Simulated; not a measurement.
The starting structures come from a database of crystals and need not be the phases stable at ambient conditions.

# Evanescent states of CsHS (I4/m, not sure to be the ambient phase, 12 atoms a cell, 26.4 Å³ an atom) along the normal of (101)

These are r2SCAN (plane waves, PAW) values and carry that method's errors.

The gap is the functional's own, uncorrected, and κ follows it; spin-orbit coupling is left out.

Energies count from the valence-band top; κ is the least over a 6×6 mesh across the current.

```csv
E (eV),κ (1/Å),where
0.10,0.145,Γ
0.28,0.211,Γ
0.47,0.245,Γ
0.67,0.268,Γ
0.85,0.285,Γ
1.04,…,Γ
1.24,…,Γ
1.43,…,Γ
1.61,…,Γ
1.80,…,Γ
2.00,…,Γ
2.19,…,Γ
2.38,…,Γ
2.56,…,Γ
2.75,…,Γ
2.94,…,Γ
3.13,0.265,Γ
3.33,0.245,Γ
3.52,0.217,Γ
3.71,0.168,Γ
3.90,0.012,Γ
```

Fill in the missing entries.


- 1.04, κ (1/Å): 0.297
- 1.24, κ (1/Å): 0.306
- 1.43, κ (1/Å): 0.312
- 1.61, κ (1/Å): 0.316
- 1.80, κ (1/Å): 0.317
- 2.00, κ (1/Å): 0.316
- 2.19, κ (1/Å): 0.313
- 2.38, κ (1/Å): 0.308
- 2.56, κ (1/Å): 0.301
- 2.75, κ (1/Å): 0.292
- 2.94, κ (1/Å): 0.280
